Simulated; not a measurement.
A structure of WS2 on WS2 (WS2 trigonal-prismatic (1H); facing atoms over hollows or bridges) off equilibrium:

```xyz
6
Lattice="3.1594 0.0000 0.0000 -1.5797 2.7361 0.0000 0.0000 0.0000 27.5800" Properties=species:S:1:pos:R:3 pbc="T T T"
S      1.5797     0.9120     9.0000
W      0.0000     1.8241    10.5700
S      1.5797     0.9120    12.1400
S      0.7898     2.2801    15.4400
W     -0.7898     1.3680    17.0100
S      0.7898     2.2801    18.5800
```

Level of theory: PBE+D3(BJ) (plane waves to 420 eV, PAW). Scalar-relativistic, without spin–orbit coupling. Its k-point mesh 12×12×1, Fermi–Dirac width 0.01 eV. A dipole correction is on.

### Question
What forces act on the atoms (eV/Å, in the order given)?

### Answer
```
atom      Fx      Fy      Fz
----  ------  ------  ------
S1    -0.002  -0.001  -0.114
W2     0.007   0.004   0.051
S3     0.004   0.003   0.144
S4    -0.004  -0.003  -0.144
W5    -0.007  -0.004  -0.051
S6     0.002   0.001   0.114
```
